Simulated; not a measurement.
## How the band gap of corundum Ga₂O₃ (metastable phase) moves with the method

No measured gap is used here.

```json
[
 {"level (code)": "LDA+SOC", "value (eV)": "2.81 (indirect)", "cell (Å³/atom)": "9.61"},
 {"level (code)": "BLYP", "value (eV)": "2.97 (indirect)", "cell (Å³/atom)": "9.61"},
 {"level (code)": "PBE+SOC", "value (eV)": "…", "cell (Å³/atom)": "9.61"},
 {"level (code)": "PBEsol+SOC", "value (eV)": "2.80 (indirect)", "cell (Å³/atom)": "9.61"},
 {"level (code)": "RPBE", "value (eV)": "2.96 (indirect)", "cell (Å³/atom)": "9.61"},
 {"level (code)": "PBE-D3(BJ)", "value (eV)": "2.60", "cell (Å³/atom)": "9.89"},
 {"level (code)": "rVV10", "value (eV)": "2.17", "cell (Å³/atom)": "10.19"},
 {"level (code)": "r²SCAN+SOC", "value (eV)": "3.58 (indirect)", "cell (Å³/atom)": "9.61"},
 {"level (code)": "B3LYP (VWN-RPA form)", "value (eV)": "4.96 (indirect)", "cell (Å³/atom)": "9.61"},
 {"level (code)": "dielectric-dependent PBE hybrid", "value (eV)": "…", "cell (Å³/atom)": "9.61"},
 {"level (code)": "HSE06+SOC", "value (eV)": "…", "cell (Å³/atom)": "9.61"}
]
```

Problem. What belongs in the gaps?

Solution. 
- PBE+SOC, value (eV): 2.88 (indirect)
- dielectric-dependent PBE hybrid, value (eV): 5.17 (indirect)
- HSE06+SOC, value (eV): 4.65 (indirect)

Computed values are for a static lattice. Spin–orbit coupling is included only where a level's name says +SOC; with heavier elements it mostly lowers gaps and can invert bands.  The dielectric-dependent PBE hybrid took an exact-exchange fraction of 0.231 (1/ε∞ as computed). PBE-D3(BJ), rVV10: the gap is read on the k mesh or supercell of the run alone and can be too large. Values are at the measured cell (atoms relaxed with PBEsol); PBE-D3(BJ) at the level's own equilibrium cell; rVV10 at the level's own relaxed cell. Cutoffs and k meshes differ between the levels. The program's density-functional and Hartree–Fock values are scalar-relativistic unless marked +SOC, with PAW data made under PBE.
